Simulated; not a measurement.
## Corundum In2O3 (high-pressure phase)

Method: PBE (PAW).

Settings: plane-wave cutoff 500 eV, scalar-relativistic PAW data made under PBE.

Cell (relaxed at this level):

In₂O₃ is modelled in the trigonal space group R-3c, hexagonal axes (No. 167), the corundum structure, Pearson symbol hR10. Conventional cell: a = b = 5.575 Å, c = 14.757 Å, α = β = 90.00°, γ = 120.00°. In on 12c has 3 O at 2.155 Å and 3 O at 2.289 Å. O on 18e is coordinated by 2 In at 2.155 Å and 2 In at 2.289 Å. (Neighbours: up to the widest gap in distance over summed covalent radii, below 1.35, at either atom; cation-cation and far metal-metal contacts left out.)
(The calculation used a cell of 10 atoms; values per cell refer to that cell.)

```yaml
volume_per_atom: 13.24 Å³/atom
lattice_constant_a: 5.575 Å
lattice_parameter_c: 14.757 Å
```

Spin–orbit coupling is not included.
